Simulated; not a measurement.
The reference is AlAs in the zinc blende structure (space group F-43m, No. 216).

```xyz
2
Lattice="0.0000 2.8642 2.8642 2.8642 0.0000 2.8642 2.8642 2.8642 0.0000" Properties=species:S:1:pos:R:3 pbc="T T T"
As     4.2963     4.2963     4.2963
Al     0.0000     0.0000     0.0000
```

The other end (x = 1) is AlGa in the zinc blende structure (space group F-43m, No. 216; a hypothetical phase, not in the database extracts checked): 25.92 Å³/atom, gap zero; this end may not be an ambient phase.

The values are results of PBE, scalar-relativistic without spin-orbit coupling, not measurements.

Ga replaces a fraction x of As; each row is one arrangement (x, atoms in the cell, starting space group or random), fully relaxed.

One change was made to it. Results:

```csv
quantity,base,after
band gap,1.50 eV,zero
mixing energy (to 0.01 eV only: unlike meshes or grids) (against an end that may be hypothetical),–,-0.02 eV/atom
shortest interatomic distance,2.480 Å,2.430 Å
```

Problem. Name the change that was made.
A. x(Ga) = 0.5, 8 atoms, R3m
B. x(Ga) = 0.667, 6 atoms, P3m1
C. x(Ga) = 0.333, 6 atoms, P3m1

Solution. A, x(Ga) = 0.5, 8 atoms, R3m. For comparison, the shortest interatomic distance in the other runs: x(Ga) = 0.333, 6 atoms, P3m1 gives 2.452 Å; x(Ga) = 0.667, 6 atoms, P3m1 gives 2.407 Å.

Each cell is one ordered arrangement of few atoms, which overstates ordering effects compared with a random alloy. No phonon test of stability was made. The final runs are not spin-polarised. Under x(Ga) = 0.5, 8 atoms, R3m and x(Ga) = 0.667, 6 atoms, P3m1 the cell stretched strongly along the stacking axis of the Ga and As layers and shrank across it, so it is far from the cubic shape of zinc blende.
